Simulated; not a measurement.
Defect migration in silicon strained by +1.5 % along x and y, z held: interstitial Si, neutral cell. The step: a concerted move, in which Si travels most; the atom moves 1.35 Å along (0.15, 0.13, 0.14) of the unit cell; the moving atom starts with neighbours 2 Si at 2.37, Si at 2.42, 2 Si at 2.53 Å and ends with Si at 2.35, Si at 2.45, 2 Si at 2.52, Si at 2.90, Si at 2.90, Si at 2.91 Å. DFT values are from the program (plane-wave PAW, 420 eV unless said) in a cell of 64 host sites, spin-restricted, static, with no finite-size correction. The charge state is imposed; whether it is stable for some Fermi level was not computed. Sites that were not tried may lie lower. The start lies 0.046 eV above the lowest site run (PBE). For the PBE band: the saddle point's order was not checked.

| Level | Forward barrier (eV) | Cost of the band or of the saddle's single point |
|---|---|---|
| CHGNet universal potential (has no charge state), its own band | 0.06 | - |
| PBE, a 2×2×2 k-point mesh shifted by half a step, band relaxed | 0.23 | roughly 50 core-minutes |
| PBE, a 3×3×3 k-point mesh shifted by half a step, same geometries | 0.24 | very roughly 6 core-minutes |

The program is a quantum-chemistry and plane-wave code.
